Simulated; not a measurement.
The reference is PbI2 in the CdI2 type structure (space group P-3m1, No. 164; a = 4.559 Å, c = 6.973 Å).

(Cell as relaxed with PBE-D3(BJ).)

Levels (PAW): PBE-D3(BJ) (420 eV, without spin-orbit coupling); r2SCAN+rVV10 (500 eV, without spin-orbit coupling).

Each level relaxes its own structure.

| base | PBE-D3(BJ) | r2SCAN+rVV10 |
|---|---|---|
| volume per atom | 41.84 Å³ | 42.34 Å³ |
| lattice parameter a | 4.559 Å | 4.560 Å |
| band gap | 2.18 eV | 2.58 eV |

It is then changed as follows: a free-standing slab of 4 layers (12 atoms, 3 a layer) is cut normal to the stacking axis, with 15 Å of vacuum and the in-plane cell relaxed.

| quantity | PBE-D3(BJ) | r2SCAN+rVV10 |
|---|---|---|
| thickness between the outermost nuclei | 24.73 Å | (withheld) |
| shift of the gap caused by the change | +0.09 eV | (withheld) |
| excess energy per area of both faces (slab less bulk energy over the cell's area: twice a surface energy) | 0.21 J/m² | (withheld) |
| shortest interatomic distance | 3.239 Å | (withheld) |
| electron mass (in plane) | 0.25 mₑ (at Γ) | (withheld) |

Q: Given the PBE-D3(BJ) results, estimate those of r2SCAN+rVV10.

A: 
- thickness between the outermost nuclei, r2SCAN+rVV10: 24.92 Å
- shift of the gap caused by the change, r2SCAN+rVV10: +0.09 eV
- excess energy per area of both faces (slab less bulk energy over the cell's area: twice a surface energy), r2SCAN+rVV10: 0.19 J/m²
- shortest interatomic distance, r2SCAN+rVV10: 3.236 Å
- electron mass (in plane), r2SCAN+rVV10: 0.25 mₑ (at Γ)

PBE-D3(BJ)'s thickness between the outermost nuclei lies 0.19 Å below r2SCAN+rVV10's; PBE-D3(BJ)'s excess energy per area of both faces lies 0.02 J/m² above r2SCAN+rVV10's; PBE-D3(BJ)'s shortest interatomic distance lies 0.0035 Å above r2SCAN+rVV10's (0.1 %); the two agree on the shift of the gap caused by the change and electron mass. Neither level is exact; r2SCAN+rVV10 is the comparison here, not a measurement.

Slab and bulk use different k-meshes, which limits the precision of the excess energy. With I and Pb present, leaving out spin-orbit coupling can change the band edges. Masses are band curvatures over ±0.01 Å⁻¹ around the edge. Stability against distortions was not tested.
